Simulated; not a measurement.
**A computed series for hypothetical rutile SnS2: element substitutions**

Base system: SnS2 in the rutile structure (space group P4_2/mnm, No. 136; a hypothetical phase, not in the database extracts checked).

Space group P4₂/mnm (No. 136); a = 6.0706 Å, b = 6.0706 Å, c = 3.7875 Å, α = 90.00°, β = 90.00°, γ = 90.00°

```csv
atom,site,symmetry,x,y,z
Sn,2a,m.mm,0.0000,0.0000,0.0000
S,4f,m.2m,0.3067,0.3067,0.0000
```

Each row replaces one element on all its sites; cell and atoms are relaxed.

Method: PBEsol, no SOC, earlier PAW set.

```json
[
 {"case": "base", "c/a ratio": "0.624", "lattice parameter a": "6.071 Å"},
 {"case": "Sn → Si", "c/a ratio": "0.598", "lattice parameter a": "5.561 Å"},
 {"case": "S → Pt", "c/a ratio": "0.806", "lattice parameter a": "5.498 Å"},
 {"case": "Sn → Ge", "c/a ratio": "0.604", "lattice parameter a": "5.785 Å"}
]
```

No phonon test of stability was made. As relaxed here, SiS2, SnPt2 and GeS2 are hypothetical phases, not in the database extracts checked. All final runs are without spin polarisation. SnPt2 changed shape or symmetry markedly on relaxing and may have left the parent's structure type.
